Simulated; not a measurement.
**Effective masses and thermopower of SnSe₂ (P-3m1)**

Data:

```xyz
3
Lattice="3.7930 0.0000 0.0000 -1.8965 3.2848 0.0000 0.0000 0.0000 5.7472" Properties=species:S:1:pos:R:3 pbc="T T T"
Sn     0.0000     0.0000     0.0000
Se     1.8965     1.0949     4.1615
Se     0.0000     2.1899     1.5857
```

Computed with r2SCAN, rigid bands (plane waves, PAW, scalar-relativistic). Condition of this run: functional r2SCAN on the same cell. Geometry: cell and atoms relaxed with PBEsol+d3bj.

The band gap comes out as 0.37 eV and the electron conductivity mass (300 K, dilute) is 0.27 (x), 0.27 (y), 0.194 (z) mₑ. The effective density of states N_c (300 K) is 2.2e19 cm⁻³, the density-of-states mass, electrons comes out as 0.93 mₑ and the Seebeck coefficient, n-type 1e19 cm⁻³, 300 K is -284 μV/K. The best n-type power factor at 300 K for τ = 10 fs (best axis; densities from 1e16 to 1e21 cm⁻³ tried, whether or not they can be reached) is 17.6 μW/(cm·K²) at 1e20 cm⁻³.

Rigid bands; masses and Seebeck coefficients take one relaxation time τ for all states and one kind of carrier; polarons and phonon drag are left out. Spin-orbit coupling is left out. Geometry: cell and atoms relaxed with PBEsol+D3(BJ).

Formula and space group known from diffraction (Crystallography Open Database), not checked to be the room-temperature form: SnSe2 (P-3m1).
